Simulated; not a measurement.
## MgTe: response to strain

Start from MgTe in the zinc blende structure (space group F-43m, No. 216).

```
MgTe
1.0
    0.00000     3.25469     3.25469
    3.25469     0.00000     3.25469
    3.25469     3.25469     0.00000
Mg Te
1 1
Cartesian
  0.00000   0.00000   0.00000
  1.62734   1.62734   1.62734
```

Cartesian axes are those of the cell as printed.

Strains are applied to the cell and any free atomic positions relax.

Level of theory: PBE, scalar-relativistic without spin-orbit coupling.

Notes on the quantities. pressure: mean of the normal stresses, compression positive; energy relative to the base: free energy F.

```json
[
 {"variant": "base", "pressure": "-0.01 GPa", "band gap": "2.33 eV", "energy relative to the base": "0 meV/atom"},
 {"variant": "uniaxial strain ε_zz = −3.00 %", "pressure": "1.08 GPa", "band gap": "2.40 eV", "energy relative to the base": "+4.3 meV/atom"},
 {"variant": "uniaxial strain ε_zz = −2.50 %", "pressure": "0.89 GPa", "band gap": "2.39 eV", "energy relative to the base": "+3.0 meV/atom"},
 {"variant": "uniaxial strain ε_zz = −2.00 %", "pressure": "0.70 GPa", "band gap": "2.38 eV", "energy relative to the base": "+1.9 meV/atom"},
 {"variant": "uniaxial strain ε_zz = −0.50 %", "pressure": "0.16 GPa", "band gap": "2.34 eV", "energy relative to the base": "+0.1 meV/atom"},
 {"variant": "uniaxial strain ε_zz = +0.50 %", "pressure": "-0.18 GPa", "band gap": "2.30 eV", "energy relative to the base": "+0.1 meV/atom"},
 {"variant": "uniaxial strain ε_zz = +1.00 %", "pressure": "-0.34 GPa", "band gap": "2.28 eV", "energy relative to the base": "+0.5 meV/atom"},
 {"variant": "uniaxial strain ε_zz = +1.50 %", "pressure": "-0.50 GPa", "band gap": "2.25 eV", "energy relative to the base": "+1.1 meV/atom"},
 {"variant": "uniaxial strain ε_zz = +2.00 %", "pressure": "-0.66 GPa", "band gap": "2.22 eV", "energy relative to the base": "+1.9 meV/atom"},
 {"variant": "uniaxial strain ε_zz = +3.00 %", "pressure": "-0.96 GPa", "band gap": "2.17 eV", "energy relative to the base": "+4.3 meV/atom"}
]
```

Spin-orbit coupling, missing from the scalar runs, can matter with Te. Whether these cells are dynamically stable was not tested.
